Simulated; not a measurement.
**From total energies to the order of phases: HfO2 with one Ge**

Cells of 16 cation and 32 anion sites of HfO2, atoms and cell relaxed at PBE from the phase named, static lattice at 0 K. Energies are per cation site over the monoclinic cell of the same make-up. Metal guests replace cations. These are ordered model cells; other placings weren't searched. The tetragonal start left its phase on relaxing and isn't shown.

Plane-wave PAW runs of the program, PBE at 420 eV, r2SCAN at 500 eV on the PBE geometry, without spin–orbit coupling or a Hubbard term. No spin polarisation.

| phase | total energy of the cell, PBE (eV) | volume (Å³) | highest filled to lowest empty level, PBE (eV) | space group at the end |
|---|---|---|---|---|
| monoclinic | -258354.125 | 565.4 | 3.66 | P1 |
| polar orthorhombic | -258352.925 | 549.7 | 3.95 | P1 |
| antipolar orthorhombic | -258352.446 | 540.5 | 3.24 | P1 |

Give each phase's energy per cation site against the monoclinic cell, and name the lowest of the phases shown.


- polar orthorhombic: (-258352.925 − (-258354.125)) eV / 16 = +75 meV
- antipolar orthorhombic: (-258352.446 − (-258354.125)) eV / 16 = +105 meV

The monoclinic cell is the lowest of those shown, at 0 K; surfaces, strain and heat, which films add, aren't in these numbers. On the same geometries r2SCAN gives +61 meV (polar orthorhombic), +86 meV (antipolar orthorhombic).
